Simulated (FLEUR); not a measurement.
## FLEUR on a (001) slab of Dy (cut from a parent of space group no. 194; 2 atoms in the cell)

A self-consistent loop that failed, and attempts to fix it. Method: DFT, PBE, all-electron FLAPW (FLEUR, film geometry), scalar-relativistic valence.

The input file:

```xml
<?xml version="1.0" encoding="UTF-8" standalone="no"?>
<fleurInput fleurInputVersion="0.39">
   <comment>
      Dy FLAPW                                                                                            
   </comment>
   <calculationSetup>
      <cutoffs Kmax="3.8" Gmax="11.4" GmaxXC="11.4" numbands="0"/>
      <scfLoop itmax="80" minDistance="0.00001" maxIterBroyd="15" imix="Anderson" alpha="0.05" precondParam="0.8" spinf="2.0"/>
      <coreElectrons ctail="T" frcor="F" kcrel="0" coretail_lmax="0"/>
      <xcFunctional name="pbe" relativisticCorrections="F"/>
      <magnetism jspins="2"/>
      <soc l_soc="F" theta="0.0" phi="0.0" spav="F"/>
      <expertModes spex="0" secvar="F"/>
      <geometryOptimization l_f="T" forcealpha="1.0" forcemix="BFGS" epsdisp="0.00001" epsforce="0.00001"/>
      <ldaU l_linMix="F" mixParam="0.05" spinf="1.0"/>
   </calculationSetup>
   <cell>
      <bzIntegration valenceElectrons="40.0" mode="hist" fermiSmearingEnergy="0.00367493">
         <kPointListSelection listName="default-1"/>
         <!-- k-points included here -->
         <xi:include xmlns:xi="http://www.w3.org/2001/XInclude" href="kpts.xml"> </xi:include>
      </bzIntegration>
      <!-- symmetry operations included here -->
      <xi:include xmlns:xi="http://www.w3.org/2001/XInclude" href="sym.xml"> </xi:include>
      <filmLattice scale="1.0" dVac="12.1700" dTilda="14.6700">
         <bravaisMatrixFilm>
            <row-1>    6.8180369833999999     0.0000000900000000</row-1>
            <row-2>   -3.4090185697000002     5.9045931864999996</row-2>
         </bravaisMatrixFilm>
         <vacuumEnergyParameters vacuum="1" spinUp="-.25" spinDown="-.25"/>
      </filmLattice>
   </cell>
   <atomSpecies>
      <species name="Dysprosium5.000" element="Dy" atomicNumber="66">
         <mtSphere radius="2.63" gridPoints="925" logIncrement="0.014"/>
         <atomicCutoffs lmax="10" lnonsphr="8"/>
         <electronConfig flipSpins="F">
            <coreConfig>(1s1/2) (2s1/2) (2p1/2) (2p3/2) (3s1/2) (3p1/2) (3p3/2) (4s1/2) (3d3/2) (3d5/2) (4p1/2) (4p3/2) (4d3/2) (4d5/2)</coreConfig>
            <valenceConfig>(5s1/2) (5p1/2) (5p3/2) (6s1/2) (4f5/2) (4f7/2)</valenceConfig>
            <stateOccupation state="(4f5/2)" spinUp="3.0" spinDown="1.2857142857143"/>
            <stateOccupation state="(4f7/2)" spinUp="4.0" spinDown="1.7142857142857"/>
         </electronConfig>
         <energyParameters s="6" p="6" d="5" f="4"/>
         <lo type="SCLO" l="0" n="5" eDeriv="0"/>
         <lo type="SCLO" l="1" n="5" eDeriv="0"/>
      </species>
   </atomSpecies>
   <atomGroups>
      <atomGroup species="Dysprosium5.000">
         <filmPos label="                   1">-1.000/3.000 1.000/3.000 2.6826805936</filmPos>
         <filmPos label="                   2">1.000/3.000 -1.000/3.000 -2.6826805936</filmPos>
         <force calculate="T" relaxXYZ="TTT"/>
      </atomGroup>
   </atomGroups>
   <output dos="F" band="F" slice="F">
      <checks vchk="F" cdinf="F"/>
      <bandDOS minEnergy="-.5*Htr" maxEnergy="0.5*Htr" sigma="0.015" storeEVData="T"/>
      <vacuumDOS vacdos="F" integ="F" star="F" nstars="0" locx1="0.0" locy1="0.0" locx2="0.0" locy2="0.0" nstm="0" tworkf="0.0"/>
      <unfoldingBand unfoldBand="F" supercellX="1" supercellY="1" supercellZ="1"/>
      <plotting iplot="0" polar="F">
         <plot TwoD="T" vec1="  1.0  0.0  0.0" vec2="  0.0  1.0  0.0" vec3="  0.0  0.0  1.0" zero="  0.0  0.0 -0.5" file="plot"/>
      </plotting>
      <chargeDensitySlicing numkpt="0" minEigenval="0.0" maxEigenval="0.0" nnne="0" pallst="F"/>
      <specialOutput eonly="F"/>
      <magneticCircularDichroism mcd="F" energyLo="-10.0" energyUp="0.0"/>
   </output>
  <!-- We include the file relax.xml here to enable relaxations (see documentation) -->
  <xi:include xmlns:xi="http://www.w3.org/2001/XInclude" href="relax.xml"> <xi:fallback/> </xi:include>
</fleurInput>

<!--
Command line when calling inpgen (only for documentation purposes):
inpgen -f inp.txt

Initial (original) inpgen input (only for documentation purposes):
Dy FLAPW
&input film=t /
6.8180369834 0.0000000900 0.0000000000
-3.4090185697 5.9045931865 0.0000000000
0.0000000000 0.0000000000 14.3653611872 11.3653611872
1.0
1.0 1.0 1.0

2
66 0.6666666667 0.3333333333 2.6826805936 : 5.00
66 0.3333333333 0.6666666667 -2.6826805936 : 5.00

&comp jspins=2 /
&kpt div1=5 div2=5 div3=1 /
&end /
-->
```

Log, with long lists cut:

```
 Iteration:     1   Distance:      82.93181802 me/bohr^3
 Iteration:     2   Distance:      49.33659217 me/bohr^3
 Iteration:     3   Distance:      32.82169177 me/bohr^3
 Iteration:     4   Distance:      40.62174398 me/bohr^3
 Iteration:     5   Distance:      14.42039343 me/bohr^3
   [... 71 lines left out ...]
 Iteration:    77   Distance:       0.00314567 me/bohr^3
 Iteration:    78   Distance:       0.00241219 me/bohr^3
 Iteration:    79   Distance:       0.00130737 me/bohr^3
 Iteration:    80   Distance:       0.00755302 me/bohr^3
 Run finished successfully
 Stop message:
   all done

[file out, last iteration]
             iter=     80
[...]
          vacuum :                            -0.0049862529
 9990nmzxy=  100
 9992nmzdiff=  153
          vacuum :                            -0.0232358297
          vacuum :                            -0.0184624492
          total density-effective poten   -4.1700777075E+04
          vacuum :                            -0.0304858303
   [... lines left out ...]
          first approx. to ef    (T=0)  :  -0.106576 htr   (energy of the highest occ. eigenvalue)
FERHIS:  Fermi-Energy by histogram:
          bandgap                     :   0.000120 htr
          charge neutrality (T=0)     :   0.160000    (zero if the highest occ. eigenvalue is "entirely" occupied)
     EF_NEWTON:  Adjust Fermi-Energy by Newton-Method.
 Direct bandgap for spin            1 :    8.3702445850999257E-003  Htr
 Direct bandgap for spin            2 :    4.4137505447056080E-004  Htr
   [... lines left out ...]
 ---->    free energy=                    -24336.7437464471 htr
      extrapolation for T->0
 ---->    total electron energy=          -24336.7273057803 htr
SPIN-1 FORCE FOR ATOM TYPE=  1  X= -3.409   Y=  1.968   Z=  2.683      FX_SP = 0.000000 FY_SP = 0.000000 FZ_SP =-0.047646
SPIN-2 FORCE FOR ATOM TYPE=  1  X= -3.409   Y=  1.968   Z=  2.683      FX_SP = 0.000000 FY_SP = 0.000000 FZ_SP = 0.044647
 ***** TOTAL FORCES ON ATOMS *****
 TOTAL FORCE FOR ATOM TYPE=  1  X= -3.409   Y=  1.968   Z=  2.683
                       FX_TOT= 0.000000 FY_TOT= 0.000000 FZ_TOT=-0.002999
No new postions, force convergence required= 0.00001; max force distance= 0.00001
---->    distance of charge densities for spin  1                 it=   80:     0.000990 me/bohr**3
---->    distance of charge densities for spin  2                 it=   80:     0.007445 me/bohr**3
---->    distance of charge densities for it=   80:     0.007469 me/bohr**3
---->    distance of spin densities for it=   80:     0.007553 me/bohr**3
[...]
```

Q: Which changes of the SCF settings fix it?

A: Of the five changes tried, two brought convergence within 80 iterations: maxIterBroyd: 15 → 99; maxIterBroyd: 15 → 50. They agree within 1 meV/atom.

| change | ending | iterations | energy (eV/atom) | net moment (μB/atom) |
|---|---|---|---|---|
| maxIterBroyd: 15 → 5 | not converged | 80 | – | – |
| maxIterBroyd: 15 → 99 | converged | 71 | -331118.2670 | 4.75 |
| maxIterBroyd: 15 → 50 | converged | 64 | -331118.2670 | 4.75 |
| alpha: 0.05 → 0.1 | not converged | 80 | – | – |
| fermiSmearingEnergy: 0.00367493 Htr → 0.00734986 Htr | not converged | 80 | – | – |

The starting cell has typed, rounded lattice constants, without a prior relaxation at this level. The slab is cut from that crystal, and its faces are unrelaxed. Its lattice was rescaled by up to half a per cent. Spin-orbit coupling is off. The open 4f shell is treated as valence in plain PBE without a Hubbard U, which describes such shells poorly, so the energy and moment show only that the two converged runs agree, not the true ground state of Dy.
